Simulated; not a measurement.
## A computed series for Ga: element substitutions

Start from Ga (space group Cmce, No. 64; a = 4.478 Å, b = 7.588 Å, c = 4.489 Å).

Each row replaces one element on all its sites; cell and atoms are relaxed.

Calculations: unnamed code, PBEsol, PAW, cutoff 420 eV, spin-orbit coupling left out.

| case | shortest interatomic distance | space group |
|---|---|---|
| base | 2.484 Å | Cmce (No. 64) |
| Ga → Ni | ? | ? |
| Ga → Ge | 2.668 Å | Pm-3m (No. 221) |
| Ga → B | 1.758 Å | Cmce (No. 64) |

Q: What belongs in the blanks?

A: 
- Ga → Ni, shortest interatomic distance: 2.271 Å
- Ga → Ni, space group: I4/mmm (No. 139)

The magnetic state is the one reached from the starting moments; the real material's order can differ, and small cells can't hold many antiferromagnetic ones. Whether these cells are dynamically stable was not tested. As relaxed here, Ni, Ge and B are hypothetical phases, not in the database extracts checked.
